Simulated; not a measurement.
## LiF, element substitutions

Consider LiF in the rock salt structure (space group Fm-3m, No. 225; a = 4.068 Å).

Each row replaces one element on all its sites; cell and atoms are relaxed.

Level of theory: PBE, spin-orbit coupling left out.

Candidates:
(a) Li → H
(b) Li → Na
(c) Li → Be

Before the change:

The band gap is 8.83 eV.

### Question
Order them by band gap, highest first.

### Answer
(b) Li → Na (6.09 eV), (a) Li → H (2.80 eV), (c) Li → Be (zero)

Whether these cells are dynamically stable was not tested. As relaxed here, HF and BeF are hypothetical phases, not in the database extracts checked. All final runs are without spin polarisation. An odd electron count without spin: BeF.
